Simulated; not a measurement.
Subject: the energy of the reaction between neutral defects in AlN (wurtzite, P6₃mc). Reaction: cell B + Al (fcc) → cell A. The sign is products less reactants.

Cell A: a supercell of 72 sites of AlN (wurtzite, P6₃mc) with B off the lattice sites (1 N at 1.35 Å); an odd number of electrons; spin state with PBE: net moment 1.0 μB a cell, k-point mesh 3×3×2.
```
CELL_PARAMETERS angstrom
      9.39063     0.00000     0.00000
     -4.69532     8.13253     0.00000
      0.00000     0.00000    10.03608
ATOMIC_POSITIONS crystal
  Al 0.22575 0.11329 0.24759
  Al 0.11123 0.22242 0.49927
  N  0.22137 0.11013 0.43951
  N  0.11171 0.22272 0.19211
  Al 0.21621 0.10693 0.75383
  Al 0.11006 0.22190 0.00181
  N  0.21738 0.10900 0.94137
  N  0.11122 0.22242 0.68997
  Al 0.22569 0.44618 0.24753
  Al 0.11191 0.55595 0.49882
  N  0.22129 0.44484 0.43941
  N  0.11178 0.55605 0.19148
  Al 0.21631 0.44297 0.75369
  Al 0.11096 0.55602 0.00144
  N  0.21741 0.44209 0.94126
  N  0.11138 0.55635 0.68892
  Al 0.22247 0.77810 0.24962
  Al 0.11190 0.88965 0.49888
  N  0.22302 0.77837 0.44064
  N  0.11182 0.88948 0.19152
  Al 0.22283 0.77824 0.74949
  Al 0.11093 0.88861 0.00149
  N  0.22309 0.77840 0.94074
  N  0.11137 0.88870 0.68896
  Al 0.55488 0.11352 0.24779
  Al 0.42852 0.19896 0.51685
  N  0.55406 0.11326 0.44075
  N  0.44185 0.21551 0.17657
  Al 0.55775 0.10716 0.75334
  Al 0.44287 0.21811 0.98737
  N  0.55883 0.10881 0.94107
  N  0.43776 0.20794 0.70516
  Al 0.55746 0.44569 0.20298
  Al 0.42864 0.56288 0.51650
  N  0.52989 0.43153 0.52756
  N  0.44180 0.56020 0.17650
  Al 0.55347 0.44351 0.73448
  Al 0.44284 0.55842 0.98733
  N  0.55594 0.44481 0.93629
  N  0.43784 0.56340 0.70485
  Al 0.55489 0.77528 0.24772
  Al 0.44536 0.88944 0.49837
  N  0.55406 0.77439 0.44064
  N  0.44527 0.88957 0.19304
  Al 0.55773 0.78413 0.75323
  Al 0.44501 0.88933 0.00272
  N  0.55879 0.78365 0.94099
  N  0.44479 0.88920 0.68853
  Al 0.88923 0.11147 0.25042
  Al 0.77797 0.22275 0.49921
  N  0.88808 0.11087 0.44068
  N  0.77824 0.22311 0.19171
  Al 0.88916 0.11143 0.74985
  Al 0.77915 0.22252 0.00093
  N  0.88937 0.11154 0.94084
  N  0.77783 0.22195 0.68946
  Al 0.88798 0.44683 0.24744
  Al 0.79876 0.56622 0.50721
  N  0.89246 0.44450 0.44002
  N  0.78813 0.56093 0.17256
  Al 0.89141 0.44340 0.75008
  Al 0.78318 0.55841 0.98602
  N  0.89153 0.44229 0.93797
  N  0.78681 0.56026 0.69632
  Al 0.88803 0.77494 0.24747
  Al 0.77796 0.88885 0.49923
  N  0.89255 0.78173 0.44006
  N  0.77826 0.88890 0.19166
  Al 0.89141 0.78168 0.75010
  Al 0.77912 0.89030 0.00087
  N  0.89151 0.78290 0.93800
  N  0.77786 0.88958 0.68949
  B  0.57862 0.45622 0.39894
```

Cell B: a supercell of 72 sites of AlN (wurtzite, P6₃mc) with B on an Al site (4 N at 1.66–1.70 Å); spin state with PBE: run without spin, k-point mesh 3×3×2.
```xyz
72
Lattice="9.3906 0.0000 0.0000 -4.6953 8.1325 0.0000 0.0000 0.0000 10.0361" Properties=species:S:1:pos:R:3 pbc="T T T"
Al     1.5651     0.9062     2.5059
Al     0.0334     1.8353     5.0178
N      1.5651     0.8987     4.4166
N     -0.0005     1.8266     1.9266
Al     1.5651     0.9039     7.5300
Al     0.0013     1.8214    10.0314
N      1.5651     0.9064     9.4471
N      0.0025     1.8032     6.9253
Al     0.0400     3.6376     2.5476
Al    -1.5241     4.5330     5.0178
N      0.1773     3.7168     4.4936
N     -1.5486     4.5080     1.9266
Al     0.0169     3.6242     7.4580
Al    -1.5522     4.5121    10.0314
N      0.0122     3.6215     9.3904
N     -1.5673     4.5222     6.9253
Al    -1.5629     6.3240     2.5059
Al    -3.1302     7.2289     5.0194
N     -1.5694     6.3278     4.4166
N     -3.1302     7.2289     1.9120
Al    -1.5649     6.3252     7.5300
Al    -3.1302     7.2289    10.0358
N     -1.5627     6.3239     9.4471
N     -3.1302     7.2289     6.9367
Al     4.6967     0.9044     2.5089
Al     3.0968     1.8353     5.0178
N      4.6911     0.9012     4.4271
N      3.1307     1.8266     1.9266
Al     4.6930     0.9023     7.5235
Al     3.1289     1.8214    10.0314
N      4.6925     0.9020     9.4444
N      3.1277     1.8032     6.9253
Al     3.0902     3.6376     2.5476
B      1.5651     4.5181     5.0534
N      2.9529     3.7168     4.4936
N      1.5651     4.5181     1.8727
Al     3.1133     3.6242     7.4580
Al     1.5651     4.5181    10.0145
N      3.1180     3.6215     9.3904
N      1.5651     4.5181     6.7099
Al     1.5651     6.2791     2.5476
Al     0.0076     7.1860     5.0178
N      1.5651     6.1205     4.4936
N      0.0170     7.2196     1.9266
Al     1.5651     6.3058     7.4580
Al     0.0116     7.2207    10.0314
N      1.5651     6.3112     9.3904
N     -0.0047     7.2288     6.9253
Al     7.8241     0.9044     2.5089
Al     6.2604     1.8072     5.0222
N      7.8298     0.9012     4.4271
N      6.2604     1.8072     1.9125
Al     7.8278     0.9023     7.5235
Al     6.2604     1.8072    10.0343
N      7.8284     0.9020     9.4444
N      6.2604     1.8072     6.9361
Al     6.2604     3.6128     2.5089
Al     4.6544     4.5330     5.0178
N      6.2604     3.6194     4.4271
N      4.6788     4.5080     1.9266
Al     6.2604     3.6171     7.5235
Al     4.6824     4.5121    10.0314
N      6.2604     3.6178     9.4444
N      4.6975     4.5222     6.9253
Al     4.6931     6.3240     2.5059
Al     3.1226     7.1860     5.0178
N      4.6996     6.3278     4.4166
N      3.1132     7.2196     1.9266
Al     4.6951     6.3252     7.5300
Al     3.1186     7.2207    10.0314
N      4.6929     6.3239     9.4471
N      3.1349     7.2288     6.9253
```

Reference: Al (fcc, Fm-3m), 1 atom in the cell, k-point mesh 26×26×26 on the run's own vectors. Conventional cell: a = 4.0416 Å, b = 4.0416 Å, c = 4.0416 Å, α = 90.00°, β = 90.00°, γ = 90.00°.

All numbers come from an electronic-structure code, plane waves with PAW, the program's default PAW set, cutoff 420 eV. The structures are at rest with PBE, within the held lattices; other levels are single points on them. HSE06 runs on coarser k-point meshes, mended by the PBE difference between the two meshes. Some cells are metallic or hold partly filled levels, where a hybrid on a coarse mesh is less sure. Neutral cells; Fermi-Dirac smearing of at most 0.10 eV in the solids, energies taken to zero width. The lattices are those relaxed with PBE, so at other levels the solids can be strained, which adds to the spread. Larger cells are relaxed from a start prepared with the learned potential CHGNet, on a coarser mesh till forces fall under 0.03 eV/Å, which some starts already meet. A dispersion term (D3(BJ), or D4 for r2SCAN) was computed beside these levels and is taken off wherever the name lacks it. Static lattices, no vibrational contributions. The structures are the rest points that the relaxations reached, not proven lowest. No search over spin orders was made beyond those shown. Values are for these cell sizes. Cell A has symmetry Cm within 0.02 Å and got no random move, so less symmetric positions, which may lie lower, weren't tried. Cell B has symmetry P3m1 within 0.02 Å and got no random move, so less symmetric positions, which may lie lower, weren't tried.

**Question.** Estimate the value that PBE returns for this input.

**Answer.** 3.83 eV, for cell B + Al (fcc) → cell A.

**Question.** How does the value move with the functional?

**Answer.** 
```tsv
Method	value (eV)	less PBE
HSE06	3.30	-0.53
```

The levels shown span 0.53 eV, from HSE06 (3.30) to PBE (3.83).
